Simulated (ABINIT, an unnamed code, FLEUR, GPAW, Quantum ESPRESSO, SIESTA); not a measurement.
Code comparison for Cr (P-1, 2 atoms in the cell)

Self-consistent single point.

```
Cr
1.0
    2.96890     0.00000     0.00000
    0.00000     2.96890     0.00000
    0.00000     0.00000     2.96890
Cr
2
Direct
  0.00575   0.99602   0.99737
  0.49425   0.50398   0.50263
```
Moments meant for the start (each program seeds them in its own way; μB, in the order of the atoms Cr Cr): 3.0 3.0.

All programs got the same cell, k-point mesh and kind of occupations, and the same starting moments (in the unnamed code's words: kpoints.mp_grid.grid = 6 6 6; magnetization.spin_polarized = true; scf.occupations.method = gaussian; scf.occupations.width = 0.1 eV); potentials, basis and cutoffs are each program's usual ones.

```tsv
code	model	pressure (GPa)	largest force (eV/Å)	k-points	cutoff
GPAW	PBE, GPAW PAW datasets PBE (gpaw-data 1.0.1)	-25.19	0.122	112	800 eV
Quantum ESPRESSO	PBE, PSlibrary ultrasoft (PBE) pseudopotentials	-25.24	0.150	112	55 Ry
unnamed code	PBE, PAW files	-13.86	0.165	112	420 eV
FLEUR	PBE, all-electron FLAPW (FLEUR), scalar-relativistic valence	–	0.166	112	Kmax 3.6 1/bohr
ABINIT	PBE, norm-conserving pseudopotentials (PseudoDojo nc-sr-05 PBE standard)	-24.88	0.154	112	1279 eV
SIESTA	GGA PBE, numerical atomic orbitals DZP, PseudoDojo PBE standard norm-conserving potentials (rewritten from UPF to PSML)	-27.46	0.160	132	grid 350 Ry
```

A dash marks a value that a program does not give, or that is left out as unsure.

The spread over the programs that give each value: pressure within 13.60 GPa; largest force within 0.044 eV/Å.

The starting cell comes from a database of computed structures (which also holds hypothetical and non-ambient phases and stackings), without a prior relaxation at this level. Its atoms were displaced at random from the sites of space group no. 229. On the unnamed code's run: The program's own search went on from the first solution to a lower state. The program warned that a starting moment was not kept. In the base run, with a pressure of about -14 GPa the cell is away from its equilibrium volume at this level. Without a gap this mesh is coarse (it stands for a supercell whose shortest vector is 18 Å).

Q: Why do the programs differ, and what cannot be compared?

A: The programs did not all reach the same magnetic state. From parallel starting moments, the unnamed code ended antiferromagnetic (site moments of -1.65 and 1.65 μB), but GPAW and Quantum ESPRESSO ended without moments. The unnamed code's pressure therefore belongs to another state than theirs, and its large distance from them is no measure of potentials or basis. Smaller differences can come from the potentials, where these differ, and from what each basis and cutoff leave unconverged. The valence holds different numbers of electrons (GPAW 12, Quantum ESPRESSO 28, the unnamed code 28, FLEUR 28, ABINIT 28, SIESTA 28). The zero of total energies and Fermi levels follows the potentials and each program's conventions, so they are not compared here. SIESTA uses small atom-centred bases, whose incompleteness enters pressures, forces and empty levels differently from a plane-wave cutoff. FLEUR treats all electrons, but the usual bases taken here (sphere radii, linearisation, local orbitals, empty states) were not tested for convergence, so the values are no reference for the others. The unnamed code's pressure is given at a fixed set of plane waves, as the other plane-wave codes print theirs; with its correction for the finite basis it is -13.78 GPa. Site moments depend on each program's spheres or projections; the total moment of the cell does not. The programs reduce the same mesh by symmetry to different extents, which changes the work and not the result. In the pressure, the unnamed code (by 11.18) and SIESTA (by 2.42) lie more than 1 GPa from the median of the plane-wave programs.

The shared mesh is coarse (it stands for a supercell whose shortest vector is 18 Å), so the values are not converged in it.

Left out of this page: Elk (not drawn, or without a comparable value).

Keys are those of the unnamed code.
